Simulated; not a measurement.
Start from HgS in the zinc blende structure (space group F-43m, No. 216; a = 5.992 Å). Axes: x, y, z lie along the cube axes.

Method: PBE (PAW, without spin-orbit coupling).

Before the change:

```
Quantity                         Value
-----------------------------  -------
Pressure                       0.0 GPa
Shortest interatomic distance  2.594 Å
Band gap                          zero
```

One thing is altered: uniaxial strain ε_zz = −1.00 %, all other strain components held at zero; the atoms relax in the strained cell.

Problem. Predict the new pressure, energy relative to the base, shortest interatomic distance and band gap.

Solution. The pressure (mean of the normal stresses, compression positive) goes from zero to 0.5 GPa; the energy rises by 0.5 meV/atom; the shortest interatomic distance shrinks by 0.0086 Å to 2.586 Å; the band gap stays zero.

Spin-orbit coupling, missing from the scalar runs, can matter with Hg. Whether these cells are dynamically stable was not tested. The final runs are not spin-polarised. Gaps under 0.05 eV, about the width of the smearing, are given as zero. A zero or small gap of HgS can be the functional's error rather than a property of the material.
